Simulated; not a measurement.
Reference: Rb$_{2}$S (Fm-3m), PBEsol, rigid bands (plane waves, PAW, scalar-relativistic); axes and stresses refer to this cell.

```
Rb2S
1.0
    0.00000     3.83672     3.83672
    3.83672     0.00000     3.83672
    3.83672     3.83672     0.00000
Rb S
2 1
Cartesian
  5.75509   5.75509   5.75509
  1.91836   1.91836   1.91836
  0.00000   0.00000   0.00000
```

The electron conductivity mass comes out as 0.34 mₑ. The hole conductivity mass is 4.1 mₑ. The band gap comes out as 2.00 eV.

Q: Change: functional r2SCAN on the same cell. What happens to electron conductivity mass, hole conductivity mass, band gap?

A: electron conductivity mass increases to 0.37 mₑ; hole conductivity mass rises to 4.3 mₑ; band gap rises to 2.44 eV.

Masses are for dilute carriers at 300 K, harmonic means over directions unless an axis is named. Spin-orbit coupling is left out unless a row names it. 

Formula and space group known from diffraction (Crystallography Open Database), not checked to be the room-temperature form: Rb2S (Fm-3m).
